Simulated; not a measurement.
# Zr-slab (1×1) on MoS2 (1×1), started at antiparallel, shifted by (2/3,1/3) (MoS2 trigonal-prismatic (1H); facing atoms over hollows or bridges; layers strained to one cell); the local minimum reached from a spacing of 2.9 Å, and another start can end elsewhere

Calculation: PBE+D3(BJ) (plane waves to 420 eV, PAW). No spin–orbit coupling; the runs are not spin-polarised. Its k-point mesh 15×15×1, Fermi–Dirac width 0.05 eV. A dipole correction is on.

* **gap between facing atomic planes**: 1.77 Å
* **step of the vacuum level across the stack (top less bottom)**: -0.48 eV
* **in-plane strain of Zr-slab against the same thin slab relaxed alone**: +0.1 %
* **interaction energy of the frozen layers**: -210.0 meV/Å²
* **interaction energy without the D3 term at this geometry**: -130.7 meV/Å²
* **work functions of the lower and upper faces**: 4.71 and 4.23 eV
* **estimate of the barrier from a rigid shift of the sheet's edges**: withheld, since binding this strong or this close can mix the sheet's bands with the metal's
* **work function of the free Zr-slab face**: 4.24 eV
* **electron barrier by the Schottky–Mott rule, from the layers frozen as in the stack**: 0.06 eV

```
CELL_PARAMETERS angstrom
      3.15398     0.00000     0.00000
     -1.57699     2.73143     0.00000
      0.00000     0.00000    31.70000
ATOMIC_POSITIONS crystal
  S  0.66667 0.33333 0.30132
  Mo 0.33333 0.66667 0.34990
  S  0.66667 0.33333 0.40373
  Zr 0.33333 0.66667 0.45961
  Zr 0.00000 0.00000 0.54072
  Zr 0.33333 0.66667 0.62329
  Zr 0.00000 0.00000 0.70061
```
